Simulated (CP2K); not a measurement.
CP2K run on Te₂Mo₃WSe₆ (P3m1, 12 atoms in the cell): self-consistent single point

Method of the run: LDA (Pade form), GPW, DZVP-MOLOPT-SR-GTH basis, GTH-PADE potentials (GTH_POTENTIALS) (CP2K 2026.2).

Input as run:

```
&GLOBAL
  PROJECT calc
  RUN_TYPE ENERGY_FORCE
  PRINT_LEVEL MEDIUM
&END GLOBAL
&FORCE_EVAL
  METHOD Quickstep
  STRESS_TENSOR ANALYTICAL
  &DFT
    BASIS_SET_FILE_NAME BASIS_MOLOPT
    POTENTIAL_FILE_NAME GTH_POTENTIALS
    &QS
      METHOD GPW
      EPS_DEFAULT 1E-10
    &END QS
    &MGRID
      CUTOFF 500
      REL_CUTOFF 40
      NGRIDS 5
    &END MGRID
    &SCF
      SCF_GUESS ATOMIC
      EPS_SCF 1E-7
      MAX_SCF 100
      ADDED_MOS 17
      &DIAGONALIZATION
        ALGORITHM STANDARD
      &END DIAGONALIZATION
      &MIXING
        METHOD BROYDEN_MIXING
        ALPHA 0.2
        NBUFFER 12
      &END MIXING
      &SMEAR ON
        METHOD FERMI_DIRAC
        ELECTRONIC_TEMPERATURE [K] 1160.45
      &END SMEAR
    &END SCF
    &KPOINTS
      SCHEME MONKHORST-PACK 9 9 1
    &END KPOINTS
    &XC
      &XC_FUNCTIONAL PADE
      &END XC_FUNCTIONAL
    &END XC
    &PRINT
      &MO
        EIGENVALUES T
        OCCUPATION_NUMBERS T
        NDIGITS 8
        FILENAME mo
        &EACH
          QS_SCF 0
        &END EACH
        ADD_LAST NUMERIC
      &END MO
      &MULLIKEN ON
      &END MULLIKEN
    &END PRINT
  &END DFT
  &SUBSYS
    &CELL
      A 3.38095000 0.00000000 0.00000000
      B -1.69047500 2.92798900 0.00000000
      C 0.00000000 0.00000000 40.64808000
      PERIODIC XYZ
    &END CELL
    &COORD
      SCALED
      Te       0.66666700     0.33333300     0.42311000
      Te       0.66666700     0.33333300     0.51617000
      Mo       0.33333300     0.66666700     0.09342000
      Mo       0.66666700     0.33333300     0.28072000
      Mo       0.66666700     0.33333300     0.65911000
      W        0.33333300     0.66666700     0.46969000
      Se       0.33333300     0.66666700     0.32142000
      Se       0.33333300     0.66666700     0.69981000
      Se       0.66666700     0.33333300     0.05272000
      Se       0.66666700     0.33333300     0.13415000
      Se       0.33333300     0.66666700     0.24002000
      Se       0.33333300     0.66666700     0.61841000
    &END COORD
    &KIND Te
      BASIS_SET DZVP-MOLOPT-SR-GTH-q6
      POTENTIAL GTH-PADE-q6
    &END KIND
    &KIND Mo
      BASIS_SET DZVP-MOLOPT-SR-GTH-q14
      POTENTIAL GTH-PADE-q14
    &END KIND
    &KIND W
      BASIS_SET DZVP-MOLOPT-SR-GTH-q14
      POTENTIAL GTH-PADE-q14
    &END KIND
    &KIND Se
      BASIS_SET DZVP-MOLOPT-SR-GTH-q6
      POTENTIAL GTH-PADE-q6
    &END KIND
  &END SUBSYS
  &PRINT
    &FORCES ON
    &END FORCES
    &STRESS_TENSOR ON
    &END STRESS_TENSOR
  &END PRINT
&END FORCE_EVAL
```

Log, with long lists cut:

```
 GLOBAL| Method name                                                        CP2K
 GLOBAL| Project name                                                       calc
 GLOBAL| Run type                                                   ENERGY_FORCE

 CELL| Volume [angstrom^3]:                                           402.390969
 CELL| Vector a [angstrom]:       3.381     0.000     0.000   |a| =     3.380950
 CELL| Vector b [angstrom]:      -1.690     2.928     0.000   |b| =     3.380950
 CELL| Vector c [angstrom]:       0.000     0.000    40.648   |c| =    40.648080
 CELL| Angle (b,c), alpha [degree]:                                    90.000000
 CELL| Angle (a,c), beta  [degree]:                                    90.000000
 CELL| Angle (a,b), gamma [degree]:                                   119.999997
 CELL| Numerically orthorhombic:                                              NO
 CELL| Periodicity                                                           XYZ

 DFT| Spin restricted Kohn-Sham (RKS) calculation                            RKS
 DFT| Multiplicity                                                             1
 DFT| Number of spin states                                                    1
 DFT| Charge                                                                   0
 DFT| XC density smoothing                                                  NONE
 DFT| XC derivatives                                                          PW

 QS| Method:                                                                 GPW
 QS| Density plane wave grid type                        NON-SPHERICAL FULLSPACE
 QS| Number of grid levels:                                                    5
 QS| Density cutoff [a.u.]:                                                250.0
 QS| Multi grid cutoff [a.u.]: 1) grid level                               250.0
   [... lines left out ...]
 BRILLOUIN| Wavefunction type                                            COMPLEX
 BRILLOUIN| List of Kpoints [2 Pi/Bohr]                                       41
 BRILLOUIN| Number           Weight            X              Y              Z
 BRILLOUIN|     1           0.02469       -0.44444       -0.44444        0.00000
 BRILLOUIN|     2           0.02469       -0.44444       -0.33333        0.00000
 BRILLOUIN|     3           0.02469       -0.44444       -0.22222        0.00000
   [... 38 lines left out ...]
 *******************************************************************************

 Extrapolation method: initial_guess

 Re-scaling the density matrix to get the right number of electrons
                  # Electrons              Trace(P)               Scaling factor
                          104               104.000                        1.000

 Number of electrons:                                                        104
 Number of occupied orbitals:                                                 52
 Number of molecular orbitals:                                                69

 Number of orbital functions:                                                208
 Number of independent orbital functions:                                    208
 SCF WAVEFUNCTION OPTIMIZATION

  Step     Update method      Time    Convergence         Total energy    Change
     1 NoMix/Diag. 0.20E+00      -     1.00440680      -347.5944367064 -3.48E+02
     2 Broy./Diag. 0.20E+00      -     0.19778541      -352.3348449487 -4.74E+00
     3 Broy./Diag. 0.20E+00      -     0.05712207      -348.2715403977  4.06E+00
     4 Broy./Diag. 0.20E+00      -     0.04842807      -346.5779424369  1.69E+00
     5 Broy./Diag. 0.20E+00      -     0.02552360      -346.6946014017 -1.17E-01
     6 Broy./Diag. 0.20E+00      -     0.00868028      -346.2825936755  4.12E-01
     7 Broy./Diag. 0.20E+00      -     0.00421791      -346.5393723483 -2.57E-01
   [... 20 lines left out ...]
    28 Broy./Diag. 0.20E+00      -     0.00000075      -346.5178249690 -2.03E-06
    29 Broy./Diag. 0.20E+00      -     0.00000035      -346.5178295721 -4.60E-06
    30 Broy./Diag. 0.20E+00      -     0.00000019      -346.5178325266 -2.95E-06
    31 Broy./Diag. 0.20E+00      -     0.00000014      -346.5178318739  6.53E-07
    32 Broy./Diag. 0.20E+00      -     0.00000010      -346.5178304197  1.45E-06
  *** SCF run converged in    32 steps ***

  Electronic density on regular grids:       -103.9999999999        0.0000000001
  Core density on regular grids:              103.9999999867       -0.0000000133
  Total charge density on r-space grids:       -0.0000000131
  Total charge density g-space grids:          -0.0000000131

  Overlap energy of the core charge distribution:               0.00000000743960
  Self energy of the core charge distribution:               -642.93680349780448
  Core Hamiltonian energy:                                    144.37410980358038
  Hartree energy:                                             199.05315976944752
  Exchange-correlation energy:                                -47.00797052521394
  Electronic entropic energy:                                  -0.00032597790236
  Fermi energy:                                                 0.13584973785653

  Total energy:                                              -346.51783041967616
  Total energy (extrapolated to T->0):                       -346.51766743072500

                     Mulliken Population Analysis

 #  Atom  Element  Kind  Atomic population                           Net charge
       1     Te       1          5.650610                              0.349390
       2     Te       1          5.649532                              0.350468
       3     Mo       2         14.186578                             -0.186578
       4     Mo       2         14.187344                             -0.187344
       5     Mo       2         14.185206                             -0.185206
       6     W        3         14.699680                             -0.699680
       7     Se       4          5.908243                              0.091757
       8     Se       4          5.905883                              0.094117
       9     Se       4          5.906978                              0.093022
      10     Se       4          5.907847                              0.092153
      11     Se       4          5.903574                              0.096426
      12     Se       4          5.908525                              0.091475
   [... lines left out ...]
 FORCES|      3  1.01971570E-06 -5.73462461E-07  5.86132334E-04   5.86133501E-04
 FORCES|      4 -1.02059678E-06  5.73799067E-07  1.97178967E-04   1.97182443E-04
 FORCES|      5 -1.02097195E-06  5.72600191E-07 -4.39244472E-04   4.39246032E-04
 FORCES|      6  8.74712816E-07 -4.92062787E-07 -8.42826473E-04   8.42827070E-04
 FORCES|      7  5.16347201E-07 -2.91194155E-07 -9.78534567E-03   9.78534569E-03
 FORCES|      8  5.16803940E-07 -2.90981681E-07 -1.16614208E-02   1.16614209E-02
 FORCES|      9 -5.16701436E-07  2.91573557E-07  1.16821850E-02   1.16821850E-02
 FORCES|     10 -5.15171523E-07  2.88879667E-07 -1.10041466E-02   1.10041466E-02
 FORCES|     11  5.16443506E-07 -2.89544051E-07  1.06610719E-02   1.06610719E-02
 FORCES|     12  5.16371156E-07 -2.88679987E-07  9.81248655E-03   9.81248657E-03
 FORCES| Sum    -1.35943744E-09  7.84537084E-10  1.37120837E-05
 FORCES| Total atomic force                                       1.37120838E-05

 STRESS| Analytical stress tensor [bar]
 STRESS|                        x                   y                   z
 STRESS|      x       -3.86171241981E+04   1.04711511044E+00  -9.46619362499E-04
 STRESS|      y        1.04711511044E+00  -3.86160203092E+04  -1.33922775920E-03
 STRESS|      z       -9.46619362499E-04  -1.33922775920E-03  -3.90088712383E+04
 STRESS| 1/3 Trace                                            -3.87473385819E+04
```

The run converged in 32 iterations.

The starting cell comes from a database of computed structures (which also holds hypothetical and non-ambient phases and stackings), without a prior relaxation at this level. Values carry the incompleteness of an atom-centred basis. The cell holds four separate layers and a wide vacuum gap, so the stress along z would be close to zero if the atoms were relaxed. Here they are not: forces of about 0.01 hartree/bohr pull the Se and Te atoms towards the metal planes, and these forces account for the stress of about -4 GPa along z. The stress is an average over the whole cell, vacuum included, so its size depends on the chosen vacuum gap.

Cost on one core of a shared machine: roughly 4 min.
